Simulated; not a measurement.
The starting structures come from a database of crystals and need not be the phases stable at ambient conditions.

 Where the default PAW files enter, the runs use the earlier of the program's two default sets.

Given:

```xyz
4
Lattice="3.9302 0.0000 0.0000 -1.9651 6.5168 0.0000 1.9651 0.5926 3.3517" Properties=species:S:1:pos:R:3 pbc="T T T"
Ga     1.9651     6.4705     0.0082
Ga     0.0000     3.6019     1.6675
P      0.0000     5.9248     1.2568
As     1.9651     2.9610     2.9330
```

Space group of this cell: R3m. The cell is taken as given.

These are r2SCAN (plane waves, PAW) values and carry that method's errors.

The current runs along the normal of the first two printed vectors; no spin-orbit coupling. Scaled by the factor s: both lengths across the current (ions clamped). Meshes 10×10×10 and 8×6 across the current in all rows.

```json
[
 {"s": "0.98", "mean pressure (GPa)": "3.6", "slowest mid-gap decay constant κ (1/Å)": "0.103"},
 {"s": "1.00", "mean pressure (GPa)": "0.0", "slowest mid-gap decay constant κ (1/Å)": "0.089"},
 {"s": "1.02", "mean pressure (GPa)": "-2.9", "slowest mid-gap decay constant κ (1/Å)": "?"}
]
```

Problem. Take the slope of the slowest mid-gap decay constant κ against ln s from the two given rows, extrapolate to s = 1.02, and say what the run there gives.

Solution. Slope = (0.103 − 0.089) / ln 0.98 = -0.693 1/Å. The line gives 0.089 + (-0.693) × ln 1.02 = 0.075 1/Å. The run gives 0.071 1/Å, 0.004 1/Å under the line, 31 % of the predicted step.
